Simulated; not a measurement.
A bare wurtzite GaN nanowire along [0001], 48 atoms a period, stretched and compressed along its axis from its relaxed period of 5.293 Å, atoms relaxed at each length.

Method: PBE (plane waves to 420 eV, PAW). Mesh 1×1×6. No spin polarisation, so a magnetic state wasn't tested. Isolated but for its images some 11 Å away. An idealised model, cut from the bulk lattice. It keeps the symmetry and period of its start, so it need not be a minimum against all distortions. Buckling under compression is shut out by symmetry and the short period. Energies are free energies at a Fermi–Dirac width of 0.02 eV, from the unstrained cell.

```json
[
 {"strain (%)": "-3.0", "energy (meV a period)": "+421", "axial force (nN)": "-8.39", "PBE gap (eV)": "1.71"},
 {"strain (%)": "-1.5", "energy (meV a period)": "+106", "axial force (nN)": "-4.25", "PBE gap (eV)": "1.76"},
 {"strain (%)": "0.0", "energy (meV a period)": "0", "axial force (nN)": "+0.02", "PBE gap (eV)": "1.69"},
 {"strain (%)": "+1.5", "energy (meV a period)": "+109", "axial force (nN)": "+4.33", "PBE gap (eV)": "1.61"},
 {"strain (%)": "+3.0", "energy (meV a period)": "+430", "axial force (nN)": "+8.65", "PBE gap (eV)": "1.51"},
 {"strain (%)": "+6.0", "energy (meV a period)": "+1699", "axial force (nN)": "+16.79", "PBE gap (eV)": "1.29"}
]
```

The slope of the force at zero strain is 290 nN.
